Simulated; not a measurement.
**Ti2AlN, pressure series**

Start from Ti2AlN (space group P6_3/mmc, No. 194; a = 2.964 Å, c = 13.534 Å; a cell from a computed database, its experimental status unchecked).

Cell and atoms are relaxed at each pressure.

Computed with PBEsol (PAW; 420 eV plane waves; scalar-relativistic without spin-orbit coupling).

| P (GPa) | V (Å³/atom) |
|---|---|
| -2.00 | 13.034 |
| -1.00 | 12.952 |
| 0.30 | 12.850 |
| 0.69 | 12.819 |
| 1.50 | 12.759 |
| 2.98 | 12.651 |
| 5.00 | 12.512 |
| 7.50 | 12.350 |
| 10.00 | 12.198 |

Problem. Fit a third-order Birch–Murnaghan equation of state.

Solution. Least squares on P(V) = (3B₀/2)[(V₀/V)^(7/3) − (V₀/V)^(5/3)]·[1 + (3/4)(B₀′ − 4)((V₀/V)^(2/3) − 1)] gives V₀ = 12.87 Å³/atom, B₀ = 165 GPa and B₀′ = 4.3.

Load acts through the strain it causes; cell and atoms are relaxed under it. Whether these cells are dynamically stable was not tested. Competing high-pressure phases were not computed. The final runs are not spin-polarised.
